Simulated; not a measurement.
**KFe2Se2: magnetic orders**

Base system: KFe₂Se₂ (space group I4/mmm, No. 139; a = 3.676 Å, c = 14.643 Å; ferromagnetic; a cell from a computed database, its experimental status unchecked).

Each order is relaxed in cell and atoms; arrows give the starting signs on the magnetic atoms.

Level of theory: DFT with PBEsol, PAW potentials and a 420 eV plane-wave cutoff, no spin-orbit coupling.

Notes on the quantities. energy relative to the base: σ→0; to 0.01 eV only: unlike meshes or grids; space group: of the atoms, moments ignored.

```tsv
variant	energy relative to the base	largest site moment	shortest interatomic distance	space group
base	0.00 eV/atom	2.70 μB	4.619 bohr	I4/mmm (No. 139)
↑↓↓↑ start, q = (0, 0, 1/2), 10 atoms	-0.03 eV/atom	1.94 μB	4.450 bohr	Fmmm (No. 69)
non-magnetic	-0.03 eV/atom	–	4.318 bohr	I4/mmm (No. 139)
↑↓↑↓ start, q = (1/2, 1/2, 1/2), 10 atoms	0.00 eV/atom	2.69 μB	4.617 bohr	I4/mmm (No. 139)
↑↓↑↓ start, q = (0, 0, 1/2), 10 atoms	-0.03 eV/atom	1.92 μB	4.448 bohr	Fmmm (No. 69)
↑↓ start, q = (0, 0, 0), 5 atoms	-0.03 eV/atom	0.98 μB	4.350 bohr	I4/mmm (No. 139)
```

Other magnetic orders, which the real material may have, were not ruled out. Stability against distortions was not tested. Spin-polarised in the final run: ↑↓↓↑ start, q = (0, 0, 1/2), 10 atoms, base, ↑↓↑↓ start, q = (1/2, 1/2, 1/2), 10 atoms, ↑↓↑↓ start, q = (0, 0, 1/2), 10 atoms and ↑↓ start, q = (0, 0, 0), 5 atoms; the other runs are not.
